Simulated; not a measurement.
Step 1 of the relaxation of O vacancy (broken-bond start) in beta Ga2O3, charge 0: positions (Å) and forces (eV/Å). Method: PBE, PAW (plane waves to 420 eV). 2×2×2 shifted k-points, no spin polarisation. The relaxation began from the geometry relaxed at the charge before, with small random moves. Other starts of this defect can end lower.

```
119
Lattice="12.4550 0.0000 0.0019 0.0000 9.2503 0.0000 -2.7845 0.0000 11.4200" Properties=species:S:1:pos:R:3:forces:R:3 pbc="T T T"
Ga     0.0576     0.0706     4.5681   -1.1109    1.6492   -0.7778
Ga     1.5392     1.5152     1.7634   -0.1497    0.4840    0.8417
Ga     3.2842    -0.0053     3.9179   -0.4393    0.0616   -0.1161
Ga     4.8033     1.5408     1.1643   -0.1057   -0.0094    0.1982
Ga     6.1558     1.5402     4.5563   -0.0937    0.0276    0.0796
Ga     7.7269    -0.0135     1.7624    0.2365   -0.1431    0.0995
Ga     9.2755     1.5632     3.8815    1.3036   -0.7538    0.1548
Ga    11.0323     0.0262     1.1519    0.1729   -0.6852    0.7970
O      1.8459     0.0007     0.6263    0.1127   -0.1360   -0.3628
O      1.3740     0.0417     3.2393    0.7604   -0.4928   -0.7650
O      3.4518     1.5412     2.4826    0.1643   -0.0249   -0.1524
O      2.9519     1.5429     5.0851    0.2147    0.0206    0.1520
O      5.7990    -0.0039     1.4585    0.0320   -0.0883   -0.0160
O      5.2137    -0.0132     4.2405    0.1323   -0.1496    0.0446
O      8.0835     1.5422     0.6235    0.0409    0.0443    0.0109
O      7.5038     1.5382     3.2128   -0.2150   -0.0030   -0.0960
O      9.6920     0.0125     2.5052   -0.6887    0.2078   -0.0425
O      9.2962     0.0446     5.1043   -0.5989   -0.1775   -0.9812
O     12.0065     1.5069     1.6342   -0.0187    0.7699   -0.3549
Ga    -1.3948     0.0026    10.2440    0.0691   -0.0343   -0.0707
Ga     0.1382     1.5076     7.5474    0.1331    0.4884   -0.6237
Ga     1.9086    -0.0022     9.6365   -0.1254    0.0102   -0.1893
Ga     3.4247     1.5448     6.8815   -0.3204   -0.0010   -0.0649
Ga     4.8383     1.5456    10.2380   -0.0157   -0.0437    0.0101
Ga     6.3628    -0.0049     7.5035    0.0038    0.0937   -0.0180
Ga     8.1240     1.5410     9.6188    0.0879    0.1162    0.0040
Ga     9.6342     0.0006     6.8842    0.7668    0.2777    0.5088
O     -2.3928     1.5393     9.9597   -0.0691    0.0146    0.0309
O      0.4994     0.0303     6.3203    0.3079   -0.7547    1.5251
O     -0.0217     0.0037     8.9377    0.0372   -0.1477    0.1883
O      2.0667     1.5437     8.2108    0.1218   -0.0199    0.0758
O      1.5484     1.5378    10.7956    0.0022    0.0357   -0.0171
O      4.4221     0.0029     7.1704    0.1580   -0.0714    0.0584
O      3.8445    -0.0016     9.9619    0.0668   -0.0029   -0.0065
O      6.7198     1.5430     6.3275   -0.0546   -0.0470   -0.0710
O      6.2034     1.5431     8.9317   -0.0098   -0.0169   -0.0256
O      8.2890     0.0124     8.1960   -0.2376   -0.1032    0.1273
O      7.7850     0.0136    10.8061   -0.1639   -0.0843   -0.5184
O     10.7022     1.5200     7.1578   -0.9004    0.3028    0.0884
Ga     0.0630     3.0126     4.5584   -0.9598   -1.5839   -0.6482
Ga     1.5161     4.6337     1.7757   -0.0296   -0.2290    0.4982
Ga     3.2922     3.0883     3.9188   -0.5239   -0.0245   -0.1993
Ga     4.7991     4.6320     1.1643   -0.1655    0.1151    0.3066
Ga     6.2378     4.6326     4.5314   -0.1618   -0.0131    0.0107
Ga     7.7233     3.0980     1.7586   -0.0384    0.0573   -0.0006
Ga     9.5341     4.6317     3.8716    0.6107   -0.2114    0.4626
Ga    11.0219     3.0629     1.2078    0.5166    0.0243   -0.0044
O     -0.9840     4.5604     4.2530    0.0386    0.7131   -0.0591
O      1.8461     3.0839     0.6222    0.0310   -0.1511   -0.1528
O      1.3922     3.0955     3.2267    0.4151    0.1728   -0.5529
O      3.4284     4.6242     2.4865    0.4116    0.1783   -0.2275
O      2.9251     4.6259     5.0877    0.1633    0.0898    0.1671
O      5.7903     3.0909     1.4598    0.1970   -0.0060   -0.0037
O      5.2167     3.0992     4.2391    0.1899    0.0910    0.0518
O      8.1096     4.6339     0.6232   -0.0438   -0.0684   -0.2084
O      7.6073     4.6132     3.2280   -0.0904    0.0190   -0.0220
O      9.6478     3.0757     2.5141   -0.1920   -0.1558   -0.3471
O      9.2892     3.0038     5.0749   -0.4441    0.8074    0.0362
O     12.0313     4.6207     1.4715   -0.3100   -0.0848   -0.1564
Ga    -1.3955     3.0830    10.2436    0.1054   -0.0201   -0.0287
Ga     0.1343     4.6402     7.5155    0.0566   -0.5182   -0.4788
Ga     1.9007     3.0854     9.6335   -0.2136   -0.0249   -0.2169
Ga     3.4222     4.6287     6.8820   -0.1601    0.0154   -0.1578
Ga     4.8456     4.6277    10.2338    0.0270    0.0225    0.0984
Ga     6.3660     3.0807     7.5037    0.0633    0.0555   -0.0383
Ga     8.1210     4.6251     9.6281    0.1475   -0.1520    0.0601
Ga     9.6812     3.1009     6.8781    0.2359   -0.9802    0.2405
O     -2.3898     4.6211     9.9423   -0.1082    0.1269   -0.0136
O      0.4428     3.0648     6.3321    0.3848    0.4180    1.3911
O     -0.0282     3.0861     8.9346    0.0721    0.0063    0.2097
O      2.0497     4.6240     8.1876    0.1860    0.0753    0.2305
O      1.5416     4.6310    10.7965    0.0474    0.0104   -0.1166
O      4.4215     3.0861     7.1715    0.1829    0.0544    0.0650
O      3.8409     3.0882     9.9577    0.0703    0.0424    0.0284
O      6.7330     4.6253     6.3210   -0.0089   -0.0363    0.0603
O      6.2178     4.6184     8.9260   -0.1154    0.0293    0.0361
O      8.2917     3.0730     8.1963    0.0244    0.0564   -0.1090
O      7.7913     3.0721    10.8107   -0.0388    0.0070    0.1135
O     10.6450     4.6247     7.1714   -0.0204    0.4126    0.1134
Ga     0.0001     6.1703     4.5315   -0.4321   -0.1731   -0.2037
Ga     1.5157     7.7014     1.7758   -0.1907    0.0777    0.5024
Ga     3.2802     6.1632     3.9181   -0.2873    0.0062   -0.0820
Ga     4.7941     7.7004     1.1712   -0.0176    0.0573    0.1461
Ga     6.2303     7.6998     4.5374   -0.0314    0.1763   -0.1402
Ga     7.7550     6.1635     1.7946    0.0699    0.1476    0.0229
Ga     9.5211     7.6985     3.9273    0.8068    0.5279   -0.0813
Ga    11.0387     6.1693     1.1526    0.2231   -0.0343    0.3787
O     -0.9428     7.7654     4.2115   -0.3714   -0.5355    0.1275
O      1.8692     6.1718     0.6080    0.0342   -0.0520   -0.0925
O      1.3561     6.1725     3.2096    0.1819   -0.0147   -0.0842
O      3.4273     7.7121     2.4818    0.2295   -0.0865   -0.1016
O      2.9175     7.7041     5.0864    0.1862   -0.0392    0.1373
O      5.8157     6.1716     1.4735   -0.0349   -0.0981   -0.0430
O      5.2293     6.1728     4.2399    0.0693   -0.1549    0.0231
O      8.1080     7.7031     0.6194   -0.0165   -0.0054   -0.0974
O      7.6092     7.7179     3.2318   -0.0838    0.0066    0.0094
O      9.6852     6.1633     2.4865   -0.1845   -0.0258   -0.0998
O      9.2081     6.1704     5.0751   -0.1689   -0.1675    0.1349
O     12.0269     7.7068     1.4655   -0.1065    0.1896   -0.2290
Ga    -1.3913     6.1623    10.2349   -0.0952    0.0886    0.0450
Ga     0.1328     7.6938     7.5120    0.1081    0.3545   -0.4874
Ga     1.9023     6.1691     9.6280   -0.0613   -0.0444   -0.1603
Ga     3.4252     7.7092     6.8823   -0.2474    0.0391   -0.1958
Ga     4.8440     7.7056    10.2342    0.0191    0.0825    0.1684
Ga     6.3792     6.1697     7.4900   -0.0821   -0.0363   -0.0375
Ga     8.1229     7.7060     9.6259    0.1034    0.1048    0.0415
Ga     9.6480     6.1716     6.8866    0.2159   -0.0175   -0.1258
O     -2.3911     7.7145     9.9462   -0.0218   -0.1402   -0.0151
O      0.4726     6.1625     6.3276    0.0324    0.0661    0.1877
O     -0.0282     6.1672     8.9291    0.0579    0.0172    0.0379
O      2.0548     7.7084     8.1939    0.1101   -0.0405    0.1535
O      1.5482     7.7017    10.7940    0.0074    0.0372    0.0084
O      4.4295     6.1724     7.1659    0.1638   -0.0778    0.0628
O      3.8492     6.1710     9.9481   -0.0379   -0.1304   -0.0068
O      6.7381     7.7177     6.3193   -0.0044   -0.0321    0.1414
O      6.2077     7.7147     8.9263    0.0601   -0.0067   -0.0394
O      8.2821     6.1680     8.1952   -0.0465    0.0388    0.0175
O      7.7737     6.1699    10.7929   -0.1087   -0.0313   -0.2557
O     10.6539     7.7101     7.1661   -0.2080   -0.0284    0.0689
```

The cell's energy here lies 0.98 eV above the relaxed end, reached after 6 steps.
